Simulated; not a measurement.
## SiC: response to strain

Start from SiC (space group P6_3mc, No. 186).

```yaml
crystal:
  lattice:
    - [3.09415, 0.00000, 0.00000]
    - [-1.54707, 2.67961, 0.00000]
    - [0.00000, 0.00000, 10.12926]
  atoms:
    - { symbol: Si, position: [0.00000, 0.00000, 0.50031] }
    - { symbol: Si, position: [0.00000, 0.00000, 0.00031] }
    - { symbol: Si, position: [0.33333, 0.66667, 0.25025] }
    - { symbol: Si, position: [0.66667, 0.33333, 0.75025] }
    - { symbol: C, position: [0.00000, 0.00000, 0.31285] }
    - { symbol: C, position: [0.00000, 0.00000, 0.81285] }
    - { symbol: C, position: [0.33333, 0.66667, 0.06221] }
    - { symbol: C, position: [0.66667, 0.33333, 0.56221] }
```

Cartesian axes are those of the cell as printed.

Strains are applied to the cell and any free atomic positions relax.

Level of theory: Kohn–Sham DFT with the PBE functional, run with PAW and 420 eV plane waves, no SOC.

Candidates:
(a) uniaxial strain ε_zz = −2.25 %
(b) uniaxial strain ε_zz = −3.00 %
(c) uniaxial strain ε_zz = −1.50 %
(d) uniaxial strain ε_zz = −0.75 %

Notes on the quantities. energy relative to the base: free energy F.

Task: Order them by energy relative to the base, lowest first.

Result: (d) uniaxial strain ε_zz = −0.75 % (+1.0 meV/atom), (c) uniaxial strain ε_zz = −1.50 % (+4.0 meV/atom), (a) uniaxial strain ε_zz = −2.25 % (+9.1 meV/atom), (b) uniaxial strain ε_zz = −3.00 % (+16 meV/atom)

Whether these cells are dynamically stable was not tested.
